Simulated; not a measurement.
## A computed series for PbTe: alloy series

The reference is PbTe in the rock salt structure (space group Fm-3m, No. 225; a = 6.4424 Å).

The other end (x = 1) is CdPb in the rock salt structure (space group Fm-3m, No. 225; a hypothetical phase, not in the database extracts checked): 27.97 Å³/atom, gap zero; this end may not be an ambient phase.

Cd replaces a fraction x of Te, a hypothetical substitution (in real PbTe, Cd takes the Pb site, so these gaps say nothing about ordinary Cd alloying); each row is one arrangement (x, atoms in the cell, starting space group or random), fully relaxed.

Levels (PAW, earlier PAW set): PBEsol (420 eV, no SOC); r2SCAN (500 eV, scalar-relativistic without spin-orbit coupling); PBEsol+SOC (420 eV, noncollinear with spin-orbit coupling).

Band gaps by level, all at the geometries relaxed with PBEsol:

| case | PBEsol | r2SCAN | PBEsol+SOC |
|---|---|---|---|
| base | 0.65 eV | 1.00 eV | 0.15 eV |
| x(Cd) = 0.333, 6 atoms, Immm | zero | zero | zero |
| x(Cd) = 0.5, 4 atoms, R-3m | zero | zero | zero |
| x(Cd) = 0.5, 8 atoms, R-3m | zero | zero | – |
| x(Cd) = 0.75, 8 atoms, P4/mmm | zero | zero | zero |

Single points use the geometry relaxed with PBEsol. Differences between runs with and without spin-orbit coupling are approximate. Each cell is one ordered arrangement of few atoms, which overstates ordering effects compared with a random alloy. With Pb and Te present, leaving out spin-orbit coupling can change the band edges. Stability against distortions was not tested. The runs without spin-orbit coupling are not spin-polarised. Under x(Cd) = 0.5, 4 atoms, R-3m the cell changed shape so far that it is another structure. A zero or small gap of PbTe can be the functional's error rather than a property of the material.
